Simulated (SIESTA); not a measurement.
A user runs SIESTA on FeH (Fm-3m, 2 atoms in the cell) and asks whether the run is sound. The aim is a self-consistent single point with DFT, GGA PBEsol, numerical atomic orbitals DZP, PseudoDojo PBEsol standard norm-conserving potentials (rewritten from UPF to PSML).

Cell that was meant: a = 2.6822 Å, b = 2.6822 Å, c = 2.6822 Å, α = 60.00°, β = 60.00°, γ = 60.00°.

Part of the input:

```
PAO.EnergyShift              0.01 Ry
MeshCutoff                   400 Ry
%block kgrid.MonkhorstPack
    1   0   0  0.0
    0   1   0  0.0
    0   0   1  0.0
%endblock kgrid.MonkhorstPack
OccupationFunction           FD
ElectronicTemperature        100.0 meV
```

Output (repeated stretches shortened):

```
reinit: Reading from file input.fdf

reinit: System Name: FeH
reinit: System Label: feh

NOTE on units for spin output:
   [... lines left out ...]
Gamma-point calculation with interaction between periodic images
Some features might not work optimally:
Some features might not work optimally:
e.g. DM initialization from atomic data
e.g. DM initialization from atomic data
new_DM -- step:     1
Initializing Density Matrix...

Attempting to read DM from file... Failed...
DM filled with atomic data (user-defined):

InitMesh: MESH = 30 x 30 x 30 = 27000
InitMesh: Mesh cutoff (required, used) =   400.000   518.642 Ry

stepf: Fermi-Dirac step function
        iscf     Eharris(eV)        E_KS(eV)     FreeEng(eV)     dDmax    Ef(eV) dHmax(eV)
   scf:    1    -3400.483453    -3427.032806    -3427.223783  0.844823 -2.967777  4.470485
     spin moment: {S} , |S| = {        0.0        0.0    3.00000 }     3.00000
   scf:    2    -3427.277418    -3427.159177    -3427.350141  0.041684 -2.796659  3.539705
     spin moment: {S} , |S| = {        0.0        0.0    3.00000 }     3.00000
   scf:    3    -3427.459717    -3427.366363    -3427.557317  0.164738 -2.228824  0.464647
   [... lines left out ...]
     spin moment: {S} , |S| = {        0.0        0.0    3.00000 }     3.00000
   scf:   14    -3427.371304    -3427.371304    -3427.562258  0.000023 -2.596540  0.000872
     spin moment: {S} , |S| = {        0.0        0.0    3.00000 }     3.00000
   scf:   15    -3427.371304    -3427.371304    -3427.562258  0.000014 -2.596509  0.000616
     spin moment: {S} , |S| = {        0.0        0.0    3.00000 }     3.00000
   scf:   16    -3427.371304    -3427.371304    -3427.562258  0.000008 -2.596490  0.000477
     spin moment: {S} , |S| = {        0.0        0.0    3.00000 }     3.00000
SCF Convergence by DM+H criterion
max |DM_out - DM_in|         :     0.0000078858
max |H_out - H_in|      (eV) :     0.0004766700
SCF cycle converged after 16 iterations

Using DM_out to compute the final energy and forces

siesta: E_KS(eV) =            -3427.3713

siesta: E_KS - E_eggbox =     -3427.3713

siesta: Atomic forces (eV/Ang):
     1   -0.000000   -0.000000    0.000000
     2   -0.000000    0.000000   -0.000000
   Tot   -0.000000   -0.000000    0.000000
   Max    0.000000
   Res    0.000000    sqrt( Sum f_i^2 / 3N )
   Max    0.000000    constrained

Stress tensor Voigt[x,y,z,yz,xz,xy] (kbar):      197.46      197.46      197.46       -0.02       -0.02       -0.02
(Free)E + p*V (eV/cell)    -3429.2438
Target enthalpy (eV/cell)    -3427.5623

   [... lines left out ...]
siesta: FreeEng =     -3427.562258
siesta: Cell volume =         13.643840 Ang**3
siesta:        -197.46008145       -197.46008145  kBar
   [... lines left out ...]

Species: H
Atom  Qatom  Qorb
               1s      1s      2Ppy    2Ppz    2Ppx
   2  0.902   0.928  -0.035   0.003   0.003   0.003

mulliken: Qtot =        7.000

Mulliken Atomic Populations:
Atom #   charge [q] valence [e]      Sz [e]  Species
     1     0.673573   15.326427    3.129716  Fe
     2    -0.673573    1.673573   -0.129716  H
 Total     0.000000                3.000000
```

Q: Can these results be used? Check the input.

A: The run is not sound. The fault is a single k-point for a small metallic cell. One k-point cannot sample the Fermi surface of a small cell. To fix it, use a converged k-point mesh. The run converged in 16 iterations without an error; against the sound input the free energy falls by 2.73 eV/atom, the pressure goes from -14.14 to -19.75 GPa and the size of the net moment goes from 1.10 to 1.50 μB/atom.

The sound input it was made from differs as follows (other fixes are possible):
```diff
-    1   0   0  0.0
-    0   1   0  0.0
-    0   0   1  0.0
+   13   0   0  0.0
+    0  13   0  0.0
+    0   0  13  0.0
```

With that input, the run converged in 26 iterations: free energy E − TS -3422.1036 eV; Fermi level (on the code's own zero) -4.44 eV; pressure -14.14 GPa; size of the cell's spin moment 2.20 μB; site moments (μB, in the program's spheres or projections) Fe 2.30, H -0.10 (DFT, GGA PBEsol, numerical atomic orbitals DZP, PseudoDojo PBEsol standard norm-conserving potentials (rewritten from UPF to PSML)).

On the sound input: the starting cell comes from a database of computed structures (which also holds hypothetical and non-ambient phases and stackings), without a prior relaxation at this level. With one magnetic atom in the cell only a parallel order is possible. Values carry the incompleteness of an atom-centred basis. With a pressure of about -14 GPa the cell is away from its equilibrium volume at this level.
